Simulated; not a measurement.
## CsPbCl3, element substitutions

Start from CsPbCl3 in the cubic perovskite structure (space group Pm-3m, No. 221).

```
CsPbCl3
1.0
    5.61875     0.00000     0.00000
    0.00000     5.61875     0.00000
    0.00000     0.00000     5.61875
Cs Pb Cl
1 1 3
Cartesian
  0.00000   0.00000   0.00000
  2.80938   2.80938   2.80938
  0.00000   2.80938   2.80938
  2.80938   2.80938   0.00000
  2.80938   0.00000   2.80938
```

Each row replaces one element on all its sites; cell and atoms are relaxed.

The values are results of PBEsol (PAW, without spin-orbit coupling), not measurements.

```tsv
variant	density	shortest interatomic distance
base	4.18 g/cm³	2.809 Å
Pb → Hg	4.99 g/cm³	2.635 Å
Cl → S	4.97 g/cm³	2.631 Å
Cs → Ba	4.28 g/cm³	2.796 Å
```

Stability against distortions was not tested. As relaxed here, CsPbS3 and BaPbCl3 are hypothetical phases, not in the database extracts checked. All final runs are without spin polarisation. An odd electron count without spin: CsPbS3 and BaPbCl3. Many cubic perovskites are stable only at high temperature; tilts and polar distortions were not tested. This is not the structure that CsPbCl3 has at room temperature and ambient pressure.
